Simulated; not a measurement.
The reference is BaTiO3 (space group P4mm, No. 99; a = 3.985 Å, c = 4.201 Å). Axes: x, y, z lie along a, b, c of the conventional cell.

(Cell as relaxed with PBE.)

Levels (PAW): PBE (420 eV, no spin-orbit coupling); r2SCAN (500 eV, spin-orbit coupling left out).

Each level relaxes its own structure.

```tsv
base	PBE	r2SCAN
volume per atom	13.35 Å³	12.98 Å³
lattice parameter a	3.985 Å	3.972 Å
band gap	1.84 eV	2.23 eV
```

Perturbation: a pure shear with ε_yz = ε_zy = 0.0157; the atoms relax in the strained cell.

| quantity | PBE | r2SCAN |
|---|---|---|
| shift of the gap caused by the change | +0.25 eV | +0.22 eV |
| largest internal atomic displacement | 0.069 Å | 0.065 Å |
| band gap | 2.10 eV | 2.45 eV |
| smallest direct gap | 2.67 eV | 2.93 eV |
| energy relative to the base (free energy F) | +2.0 meV/atom | +3.0 meV/atom |

PBE's shift of the gap caused by the change lies 0.03 eV above r2SCAN's; PBE's band gap lies 0.35 eV below r2SCAN's; PBE's smallest direct gap lies 0.26 eV below r2SCAN's; PBE's energy relative to the base lies 1.0 meV/atom below r2SCAN's. Neither level is exact; r2SCAN is the comparison here, not a measurement.

Whether these cells are dynamically stable was not tested. All final runs are without spin polarisation.
